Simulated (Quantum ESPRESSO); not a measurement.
# Several settings converged on Zr (P-3m1, 2 atoms in the cell)

```
Zr
1.0
    3.24615     0.00000     0.00000
   -1.62308     2.81125     0.00000
    0.00000     0.00000     5.17575
Zr
2
Direct
  0.33333   0.66667   0.25966
  0.66667   0.33333   0.75000
```

Base method: PBE, SSSP 1.1.2 efficiency (PBE) pseudopotentials (plane waves; Quantum ESPRESSO 7.5).

Base settings: ecutwfc = 40 Ry; ecutrho = 320 Ry; occupations = smearing; smearing = gauss; degauss = 0.0073499 Ry; potentials = {Zr: Zr_pbe_v1.uspp.F.UPF}; K_POINTS = automatic 7 7 4 0 0 0; conv_thr = 1e-10 Ry.

The count of work is k-points × plane waves × bands × iterations; it is no time. Core times come from one kind of shared machine, to one figure; runs under 30 s give none.

**The k-point mesh at a smearing width of 0.05 eV**

In this ladder: degauss = 0.0036749 Ry.

The second cell is the first with its lattice scaled by 0.98.

Only quantities that move along the ladder and can be compared are tabulated.

| K_POINTS | free energy less the last step's (meV/atom) | energy of the compressed cell less the first (meV/atom) | pressure (GPa) | largest difference of a force vector from the last step's (eV/Å) | count of work / last | core time / last (rough) |
|---|---|---|---|---|---|---|
| automatic 4 4 3 0 0 0 | 36.26 | 26.80 | -0.02 | 0.063 | 0.012 | – |
| automatic 5 5 3 0 0 0 | 1.13 | 21.18 | -0.63 | 0.040 | 0.017 | – |
| automatic 6 6 4 0 0 0 | 5.08 | 16.63 | -1.04 | 0.038 | 0.033 | – |
| automatic 7 7 4 0 0 0 | 2.97 | 19.57 | -0.69 | 0.025 | 0.039 | – |
| automatic 9 9 5 0 0 0 | -2.51 | 19.41 | -0.75 | 0.023 | 0.069 | 0.1 |
| automatic 13 13 7 0 0 0 | 0.82 | 18.38 | -0.82 | 0.024 | 0.17 | 0.1 |
| automatic 19 19 10 0 0 0 | 0.39 | 18.30 | -0.82 | 0.013 | 0.55 | 0.8 |
| automatic 23 23 13 0 0 0 | 0.00 | 18.22 | -0.84 | 0.000 | 1.0 | 1 |

Coarsest K_POINTS that holds the energy of the compressed cell less the first within 2 meV/atom of the last step, with all finer ones: automatic 6 6 4 0 0 0, at 0.033 of the last step's count of work; the step before is off by 3.0 meV/atom.

Coarsest K_POINTS that holds the forces within 0.02 eV/Å: not settled: the last two steps still differ by 0.013 eV/Å, over half the tolerance, so the ladder does not show it.

Coarsest K_POINTS that holds the pressure within 0.1 GPa of the last step, with all finer ones: automatic 9 9 5 0 0 0, at 0.069 of the last step's count of work and about 0.1 of the last step's time; the step before is off by 0.15 GPa.

Two neighbours can agree and both be off: automatic 7 7 4 0 0 0 and automatic 9 9 5 0 0 0 differ by 0.16 meV/atom in the energy of the compressed cell less the first, yet both lie more than 1 meV/atom from the last step.

**The width of Methfessel-Paxton smearing**

In this ladder: smearing = mp; K_POINTS = automatic 12 12 7 0 0 0.

Narrow widths need finer meshes than wide ones, so the last steps can hold mesh noise.

Only quantities that move along the ladder and can be compared are tabulated; pressure and forces are left out, as mesh noise rules them at narrow widths.

```csv
degauss,free energy less the last step's (meV/atom),core time / last (rough)
0.073499 Ry,28.95,0.9
0.036749 Ry,5.99,0.6
0.02205 Ry,0.36,0.9
0.0147 Ry,-0.05,–
0.0073499 Ry,0.00,1
```

Widest degauss that holds the free energy within 2 meV/atom of the last step, with all finer ones: 0.02205 Ry; the step before is off by 6.0 meV/atom.

**The SCF threshold**

The mesh stays at the base's, so the ladder's end is converged at best in this setting alone.

Only quantities that move along the ladder and can be compared are tabulated.

| conv_thr | free energy less the last step's (meV/atom) | largest difference of a force vector from the last step's (eV/Å) | count of work / last |
|---|---|---|---|
| 0.0073 Ry | 21.49 | 1.875 | 0.15 |
| 0.00073 Ry | 0.14 | 0.067 | 0.31 |
| 7.3e-05 Ry | 0.14 | 0.067 | 0.31 |
| 7.3e-07 Ry | 0.00 | 0.008 | 0.54 |
| 7.3e-09 Ry | 0.00 | 0.001 | 0.69 |
| 1e-10 Ry | 0.00 | 0.000 | 0.77 |
| 7.3e-12 Ry | 0.00 | 0.000 | 0.85 |
| 7.3e-14 Ry | 0.00 | 0.000 | 1.0 |

Coarsest conv_thr that holds the forces within 0.01 eV/Å of the last step, with all finer ones: 7.3e-07 Ry; the step before is off by 0.067 eV/Å.

Coarsest conv_thr that holds the free energy within 1 meV/atom of the last step, with all finer ones: 0.00073 Ry, at 0.31 of the last step's count of work; the step before is off by 21 meV/atom.

On the base run: the starting cell has typed, rounded lattice constants, without a prior relaxation at this level. Its lattice was rescaled by up to half a per cent. One atom was moved a little off its site on purpose.

Left out of this page: 2 runs of the series outside the window shown, repeating another row's setting, or not comparable.
